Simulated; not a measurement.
Data:

```
CELL_PARAMETERS angstrom
      4.01924     0.08038     0.00000
      0.08038     4.01924     0.00000
      0.00000     0.00000     4.01924
ATOMIC_POSITIONS crystal
  Ba 0.00000 0.00000 0.00000
  Ti 0.50000 0.50000 0.50000
  O  0.50000 0.00000 0.50000
  O  0.00000 0.50000 0.50000
  O  0.50000 0.50000 0.00000
```

No spin polarisation.

All numbers come from PBE (plane waves to 420 eV, PAW, spin-orbit coupling left out). k-mesh 8×8×8 (Γ-centred); smearing 0.05 eV (Fermi–Dirac).

What is the computed stress (xx, yy, zz, yz, xz, xy; compression positive)?

(0.18, 0.18, 0.09, 0.00, 0.00, -4.79) GPa.

What is the computed smallest direct gap?

1.71 eV.

What band gap does the calculation give?

1.68 eV.

The cells carry an imposed strain or load. No phonon test of stability was made. The final runs are not spin-polarised. The cell was made from BaTiO$_{3}$ in the cubic perovskite structure (space group Pm-3m, No. 221) by this change: tensor shear ε_xy = +2.00 %. Many cubic perovskites are stable only at high temperature; tilts and polar distortions were not tested. This is not the structure that BaTiO3 has at room temperature and ambient pressure.

The program is a code for electronic structure.
